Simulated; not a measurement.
**rock-salt PbS: the defect H interstitial started on S**

Computed with PBE, PAW (plane waves to 420 eV). Cell: 64 sites, 2×2×2 repeats of a cell of 8 atoms; final energies on a 2×2×2 shifted mesh. Site at the start: bound to S, open side. Finite-size correction: monopole term and site-potential alignment. Dielectric constants: PBE linear response of the host. Host gap at this level: 0.49 eV. Finite-size and sampling errors can reach tenths of an eV here.  Spin–orbit coupling is left out, which matters for these heavy elements. Each state is the lowest found from its start.

Formation energies E_f are given with the Fermi level at the valence-band maximum. Chemical conditions: S-rich (Δμ(H) = -0.15 eV, bounded by H2S molecule; only phases computed here count, gases as isolated molecules at 0 K). Reference phases: H: H2 molecule in a box.

The name describes the start; the neighbours show where the atoms ended.

Charges with a result: +1, 0, −1. Others weren't obtained, and one of them could lie lower, also by skipping a charge.

| charge | moment (μB) | point group | largest move off a lattice site (Å) | neighbours of the last H atom of the defect at the end (Å) | image correction with alignment (eV) | E_f, S-rich (eV) |
|---|---|---|---|---|---|---|
| +1 | not spin-polarised | near Cs | 0.25 | S 1.36, Pb 2.69, Pb 2.72, Pb 2.75, S 3.19, S 3.23, S 3.25 | 0.04 | 0.71 |
| 0† | quenched | – | 0.25 | S 1.38, Pb 2.71, Pb 2.71, Pb 2.71, S 3.09, S 3.09, S 3.10 | 0.00 | – |
| −1† | not spin-polarised | – | 0.30 | S 1.40, Pb 2.69, Pb 2.70, Pb 2.72, S 3.01, S 3.03, S 3.04 | -0.02 | – |

† Not settled in this cell, so no level is given: charge 0: a level filled in part, carriers not clearly localised, level within 0.1 eV of a band edge or past it; charge −1: a level filled in part, carriers not clearly localised, level within 0.1 eV of a band edge or past it.

Point groups are those of the whole cell at tolerances of 0.03 and 0.1 Å ("near" where only the looser one holds); none is given for unsettled states.

Starting moments that weren't kept: charge 0 began with 1 μB and ended with 0.0.

No other site or start that was run ended lower by more than 0.1 eV.

Flagged in the runs: a strain field that reaches the edge of the cell.
